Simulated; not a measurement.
## metastable zinc-blende AlN: the defect Al vacancy + 3 H

All values below come from PBE, PAW (plane waves to 420 eV). The supercell holds 64 host sites (2×2×2 repeats of the unit cell), with a 2×2×2 shifted k-point sampling for the final energies. Sites at the start: the Al site; 3 H on the vacancy's neighbours. Finite-size correction: monopole term and site-potential alignment. Both should vanish for a neutral cell; the 0.01 eV listed there is no physical image term and lies well below the other errors. Dielectric constants: PBE linear response of the host. Host gap at this level: 3.31 eV. Finite-size and sampling errors can reach tenths of an eV here. Levels are measured in PBE's own, too narrow, gap. Spin–orbit coupling is left out. Each state is the lowest found from its start.

Formation energies E_f are given with the Fermi level at the valence-band maximum. Chemical conditions: Al-rich (Δμ(Al) = 0.00 eV, Δμ(H) = -0.003 eV, bounded by AlH3 (R-3c); only phases computed here count, gases as isolated molecules at 0 K); N-rich (Δμ(Al) = -2.69 eV, Δμ(H) = -0.34 eV, bounded by NH3 molecule; only phases computed here count, gases as isolated molecules at 0 K). Reference phases: Al: fcc Al, H: H2 molecule in a box.

```
charge         moment (μB)  largest move off a lattice site (Å)  image correction with alignment (eV)  E_f, Al-rich (eV)  E_f, N-rich (eV)
------  ------------------  -----------------------------------  ------------------------------------  -----------------  ----------------
+1                     1.0                                 0.26                                  0.07               1.94              0.25
0       not spin-polarised                                 0.15                                  0.01               2.27              0.57
```

Transition levels above the valence-band maximum: ε(+1/0) = 0.33 eV. On the lower envelope of the bound states, inside the gap: (+1/0) at 0.33 eV.
